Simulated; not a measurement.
CdS under load (space group P6_3mc), PBE with spin-orbit coupling, rigid bands run with an electronic-structure code. Condition of this run: uniaxial stress along c of 0.8 GPa (compression positive) (the target of the relaxation). Band gap 1.25 eV, N_c = 1.35e18 cm⁻³ and N_v = 5.43e19 cm⁻³ at 300 K, conductivity masses along y (a = (4.14, 0.00, 0.00) Å; b = (-2.07, 3.59, 0.00) Å; c = (0.00, 0.00, 6.63) Å) of 0.149 mₑ (electrons) and 1.34 mₑ (holes). Take k_BT = 0.02585 eV.

Task: Find the intrinsic carrier density and the intrinsic Fermi level.

Result: n_i = √(N_c N_v) exp(−E_g/2k_BT) = 8.56e18 × exp(−24.18) = 2.7e8 cm⁻³. The level lies (k_BT/2) ln(N_v/N_c) = 48 meV from mid-gap (positive towards the conduction band). Each 0.1 eV added to the gap lowers n_i by a factor of 6.9.

Task: A film of it is 8 nm thick, with its normal along the direction named. Estimate the confinement energies in an infinite well.

Result: ħ²π²/(2m t²) = 0.376 eV·nm²/(m/mₑ × t²) gives 39.4 meV for electrons and 4.38 meV for holes, so the gap would widen to about 1.29 eV. Finite barriers and nonparabolic bands lower this, and with several valleys or bands the heaviest mass along the normal sets the lowest level, not this average.

Task: What thermal injection velocity √(2k_BT/πm) limits a ballistic channel along the direction named?

Result: 1.39e7 cm/s for electrons and 4.65e6 cm/s for holes, a ratio of √(m_h/m_e) = 3.00, for dilute carriers.

Rigid bands with the computed gap; masses take one relaxation time for all states. Geometry: cell and atoms relaxed with PBEsol.
